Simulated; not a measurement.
Base system: an 8-atom supercell of YN in the rock salt structure (space group Fm-3m, No. 225; a = 4.8957 Å) at its relaxed geometry.

Method: r2SCAN (plane waves to 500 eV, PAW, scalar-relativistic without spin-orbit coupling), earlier PAW set.

One neutral defect a cell, atoms relaxed at fixed cell.

One change was made to it. Results:

```json
[
 {"quantity": "pressure", "base": "0.0 GPa", "after": "3.2 GPa"},
 {"quantity": "largest displacement of a host atom from its site in the perfect cell", "base": "–", "after": "0.08 Å"}
]
```

Question: Which of these changes matches the shifts?
(A) Y interstitial (started 2.12 Å from the nearest host atom)
(B) Y on a N site (antisite), symmetric start
(C) H interstitial (started 2.12 Å from the nearest host atom)

Answer: C, H interstitial (started 2.12 Å from the nearest host atom). For comparison, the pressure in the other runs: Y interstitial (started 2.12 Å from the nearest host atom) gives 41.9 GPa; Y on a N site (antisite), symmetric start gives 19.4 GPa.

Other magnetic orders, which the real material may have, were not ruled out. The cell is small, so the values are those of an ordered compound at a high defect concentration; dilute-limit values will differ. The mesh was chosen for an insulator and is coarse for the gapless case. Defects with a symmetric start kept the site's symmetry and may sit on a saddle; the others started slightly shaken. Starting moments died away, wholly or in part, for H interstitial (started 2.12 Å from the nearest host atom), Y interstitial (started 2.12 Å from the nearest host atom) and Y on a N site (antisite); another magnetic solution may exist.

The program is a quantum-chemistry and plane-wave code.
